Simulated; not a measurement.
# KNbO3: response to strain

The parent structure is KNbO3 (space group P4mm, No. 99; a = 3.975 Å, c = 4.108 Å). Axes: x, y, z lie along a, b, c of the conventional cell.

Strains are applied to the cell and any free atomic positions relax; under stress the whole cell relaxes.

Method: plane-wave PAW DFT at the r2SCAN level (unnamed code 500 eV), spin-orbit coupling left out.

Notes on the quantities. energy relative to the base: free energy F.

| variant | volume per atom | smallest direct gap | energy relative to the base | band gap |
|---|---|---|---|---|
| base | 12.98 Å³ | 2.90 eV | 0 meV/atom | 2.00 eV |
| isotropic strain −0.28 % | 12.87 Å³ | 2.92 eV | +0.4 meV/atom | 2.02 eV |
| isotropic strain +0.38 % | 13.13 Å³ | 2.88 eV | +0.8 meV/atom | 1.98 eV |
| isotropic strain +5.01 % | 15.03 Å³ | 2.49 eV | +112 meV/atom | 1.70 eV |
| uniaxial strain ε_yy = +0.73 % | 13.08 Å³ | 2.86 eV | +0.8 meV/atom | 1.98 eV |
| uniaxial strain ε_zz = −4.47 % | 12.40 Å³ | … | … | 2.00 eV |
| uniaxial stress, 2 GPa compression along z | 12.85 Å³ | 2.86 eV | +1.2 meV/atom | 1.98 eV |
| tensor shear ε_xy = −1.14 % | 12.98 Å³ | 2.81 eV | +2.1 meV/atom | 1.99 eV |

What belongs in the blanks?


- uniaxial strain ε_zz = −4.47 %, smallest direct gap: 2.73 eV
- uniaxial strain ε_zz = −4.47 %, energy relative to the base: +16 meV/atom

Beyond what the load breaks, stability against distortions was not tested. This is not the structure that KNbO3 has at room temperature and ambient pressure.
